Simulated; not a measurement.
A 55-atom cell of B interstitial in bcc W, charge 0, off equilibrium (a step of a relaxation). All values below come from PBE, PAW (plane waves to 420 eV). 4×4×4 shifted k-points, no spin polarisation. The relaxation began from host sites. No random moves were made, so the site's symmetry is held. Other starts of this defect can end lower.

```
55
Lattice="9.553 0.000 0.000 0.000 9.553 0.000 0.000 0.000 9.553" Properties=species:S:1:pos:R:3 pbc="T T T"
W      0.020     0.020     0.000
W      1.592     1.592     1.987
W     -0.046    -0.046     3.216
W      1.592     1.592     4.776
W     -0.046    -0.046     6.337
W      1.592     1.592     7.566
W      0.020     3.164     0.000
W      1.592     4.773     1.607
W     -0.046     3.231     3.216
W      1.592     4.791     4.776
W     -0.046     3.231     6.337
W      1.592     4.773     7.946
W      0.006     6.369     0.000
W      1.592     7.965     1.607
W     -0.005     6.369     3.178
W      1.592     7.946     4.776
W     -0.005     6.369     6.375
W      1.592     7.965     7.946
W      3.164     0.020     0.000
W      4.773     1.592     1.607
W      3.231    -0.046     3.216
W      4.791     1.592     4.776
W      3.231    -0.046     6.337
W      4.773     1.592     7.946
W      3.164     3.164     0.000
W      4.783     4.783     1.587
W      3.231     3.231     3.216
W      4.797     4.797     4.776
W      3.231     3.231     6.337
W      4.783     4.783     7.966
W      3.178     6.369     0.000
W      4.783     7.954     1.587
W      3.189     6.369     3.178
W      4.797     7.940     4.776
W      3.189     6.369     6.375
W      4.783     7.954     7.966
W      6.369     0.006     0.000
W      7.965     1.592     1.607
W      6.369    -0.005     3.178
W      7.946     1.592     4.776
W      6.369    -0.005     6.375
W      7.965     1.592     7.946
W      6.369     3.178     0.000
W      7.954     4.783     1.587
W      6.369     3.189     3.178
W      7.940     4.797     4.776
W      6.369     3.189     6.375
W      7.954     4.783     7.966
W      6.369     6.369     0.000
W      7.954     7.954     1.587
W      6.369     6.369     3.170
W      7.940     7.940     4.776
W      6.369     6.369     6.383
W      7.954     7.954     7.966
B      1.592     1.592     0.000
```

Problem. Which atoms (counted from 1) feel the largest forces, and how much energy is released by the end of this relaxation?

Solution. 
```
atom    Fx    Fy     Fz  size (eV/Å)
----  ----  ----  -----  -----------
W2    0.00  0.00  -0.24         0.24
W6    0.00  0.00   0.24         0.24
```
Relaxation lowers the energy by 0.010 eV.
